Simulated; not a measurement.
## Na2S, pressure series

The parent structure is Na2S in the anti-fluorite structure (space group Fm-3m, No. 225; a = 6.5679 Å).

Cell and atoms are relaxed at each pressure.

Method: PBE, PAW, 420 eV (scalar-relativistic without spin-orbit coupling).

Notes on the quantities. enthalpy: H = E + PV relative to the base's energy.

```tsv
change	enthalpy	width of the top valence band	density
base	–	0.57 eV	1.83 g/cm³
pressure −2 GPa	-0.31 eV/atom	0.53 eV	1.68 g/cm³
pressure −1 GPa	-0.15 eV/atom	0.55 eV	1.76 g/cm³
pressure 0.3 GPa	+0.04 eV/atom	0.58 eV	1.85 g/cm³
pressure 0.7 GPa	+0.10 eV/atom	0.59 eV	1.87 g/cm³
pressure 1.5 GPa	+0.22 eV/atom	0.60 eV	1.92 g/cm³
pressure 3 GPa	+0.42 eV/atom	0.62 eV	2.00 g/cm³
pressure 5 GPa	+0.69 eV/atom	0.65 eV	2.09 g/cm³
pressure 10 GPa	+1.30 eV/atom	0.70 eV	2.28 g/cm³
```

The levels and masses belong to the bands next to the band gap. Load acts through the strain it causes; cell and atoms are relaxed under it. Whether these cells are dynamically stable was not tested. Competing high-pressure phases were not computed.
